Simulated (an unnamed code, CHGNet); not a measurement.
For YGe (Cmcm, No. 63, 4 atoms in the cell; start mp-9971), the machine-learned potential CHGNet 0.3.0 (trained on PBE and PBE+U data) gives:

| Property | Value |
|---|---|
| equilibrium volume per atom | 23.19 Å³/atom |
| enthalpy of formation | -0.964 eV/atom |

**Question.** What does r²SCAN (plane waves, PAW; the unnamed code) give for the same quantities?

**Answer.** 
- equilibrium volume per atom: 22.73 Å³/atom (falls by 2.0 %)
- formation enthalpy: -0.996 eV/atom (moves by -0.032 eV/atom)

Changes are worked out from the printed values.

Unless a cell is named, each level is at its own relaxed cell (CHGNet 0.3.0 23.19, r²SCAN 22.73 Å³/atom).

The crystal itself was run without spin with r²SCAN; a magnetic state was not tried in these runs.

Caveats: the relaxation could not lower the start's symmetry, so the cell can be a saddle point above a distorted one (CHGNet 0.3.0, r²SCAN). The unnamed code's density-functional and Hartree–Fock values are scalar-relativistic unless marked +SOC, with PAW data made under PBE.

A start named mp-… is a Materials Project structure, which need not be a measured phase.
